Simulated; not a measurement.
Start from SiS2 in the 2H-MoS2 type structure (space group P6_3/mmc, No. 194; a = 3.224 Å, c = 12.153 Å; a hypothetical phase, not in the database extracts checked; layered, stacked along the Cartesian z axis).

The values are results of plane-wave PAW DFT at the r2SCAN+rVV10 level (unnamed code 500 eV), scalar-relativistic without spin-orbit coupling, not measurements.

Before the change:

The band gap is zero and the volume per atom is 18.23 Å³.

Modification: the layers are restacked (two layers a cell, second shifted by a/√3 one way, start P-6m2; a/√3 is a third of the long diagonal of a hexagonal layer's cell, and shifts in brackets are in units of the in-plane vectors) and relaxed.

Starting cell:

```xyz
6
Lattice="-1.6121 -2.7922 0.0000 -1.6121 2.7922 0.0000 0.0000 0.0000 -12.1532" Properties=species:S:1:pos:R:3 pbc="T T T"
S     -1.6121    -0.9307     0.0000
Si    -1.6121     0.9307   -10.7048
S     -1.6121    -0.9307    -9.2565
S      0.0000     0.0000    -6.0766
Si    -1.6121    -0.9307    -4.6282
S      0.0000     0.0000    -3.1799
```

**Question.** What does the calculation give for the band gap after the change?

**Answer.** The band gap becomes 0.16 eV (base: zero).

**Question.** How does this affect the energy relative to the base?

**Answer.** The energy hardly moves (to 0.01 eV only: unlike meshes or grids).

**Question.** Estimate the effect on the gap character.

**Answer.** The gap character (in this cell's own zone, which can be folded) comes out as indirect, Γ → M.

**Question.** How does this affect the volume per atom?

**Answer.** The volume per atom drops by 0.06 Å³ (18.23 Å³ → 18.17 Å³).

Stability against distortions was not tested. All final runs are without spin polarisation. Gaps under 0.05 eV, about the width of the smearing, are given as zero. The zero or small gap of SiS2 can change with the level of theory. Labels are those of the standard path for the cell's own space group.
